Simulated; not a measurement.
Consider HgS in the zinc blende structure (space group F-43m, No. 216; a = 5.992 Å). Axes: x, y, z lie along the cube axes.

Structures relaxed with plane-wave PAW DFT at the PBE level (unnamed code 420 eV), spin-orbit coupling left out.

Base:

Simulated powder pattern, Cu Kα1, λ = 1.54056 Å (kinematic, ideal powder, no thermal factors, no anomalous dispersion; the 14 strongest lines at most, above 2 %, up to 2θ = 90°):

```tsv
2θ (°)	I/Imax (%)	hkl
25.73	100	(111)
29.80	35	(200)
42.65	52	(220)
50.48	49	(311)
52.89	10	(222)
61.89	8.7	(400)
68.16	20	(331)
70.19	13	(420)
78.07	18	(422)
83.83	16	(511)
```

The change: compressive biaxial strain of 1.25 % in the plane normal to [111], as in epitaxy on a mismatched substrate; the out-of-plane cell vector and the atoms relax.

Predict the new powder pattern.


Simulated powder pattern, Cu Kα1, λ = 1.54056 Å (kinematic, ideal powder, no thermal factors, no anomalous dispersion; the 14 strongest lines at most, above 2 %, up to 2θ = 90°):

| 2θ (°) | I/Imax (%) | hkl |
|---|---|---|
| 25.46 | 34 | (1 -1 1) |
| 26.00 | 100 | (111) |
| 29.95 | 47 | (200) |
| 42.52 | 36 | (202) |
| 43.21 | 34 | (220) |
| 50.21 | 18 | (3 -1 1) |
| 50.82 | 32 | (311) |
| 51.12 | 16 | (131) |
| 53.47 | 10.0 | (222) |
| 62.24 | 12 | (400) |
| 69.12 | 13 | (331) |
| 70.09 | 9.1 | (402) |
| 71.09 | 8.8 | (420) |
| 78.78 | 12 | (422) |

The indices refer to the base's conventional cell; one index is shown for lines that coincide. The space group is now R3m (No. 160).

No phonon test of stability was made. The final runs are not spin-polarised.
